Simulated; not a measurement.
By hand: surface energy of the TiB2(0001) slab, the mean of its two faces

This concerns the surface energy of the TiB2(0001) slab, the mean of its two faces. Reaction: 6 TiB2 (P6/mmm) → cell A.

A: a slab of TiB2 (P6/mmm) cut along (0001), 18 atoms, hexagonal cell of 3.03 Å (8.0 Å²), symmetry P6mm within 0.02 Å, 17.6 Å thick under 16 Å of vacuum, in-plane vectors held at the crystal's; planes from bottom to top: (Ti | B2) × 6, its two faces unlike (dipole correction applied); all atoms within 0.5 Å of the crystal's sites, in a cell too small to show a reconstruction; spin state with PBE: net moment 1.0 μB a cell.

Setting: static, neutral cells (PAW) whose structures rest at the PBE level. The program runs with its PAW set soft_1. Other levels take these structures. The lattices are those relaxed with PBE, so at other levels the solids can be strained. A dispersion term (D3(BJ), or D4 for r2SCAN) was computed beside these levels and is taken off wherever the name lacks it. No search over spin orders was made beyond those shown.

Total energies of the cells in eV, at zero smearing width. They compare only within one column; the weights balance every element.

```json
[
 {"cell": "A: TiB2(0001) slab", "atoms": "18", "weight": "+1", "r2SCAN": "-16920.79115"},
 {"cell": "TiB2 (P6/mmm)", "atoms": "3", "weight": "−6", "r2SCAN": "-2820.83744"}
]
```

r2SCAN: (-16920.79115) − 6 × (-2820.83744) = 4.2335 eV; dividing by 2 × 7.960 Å² and converting at 16.022 J/m² per eV/Å² gives 4.26 J/m².
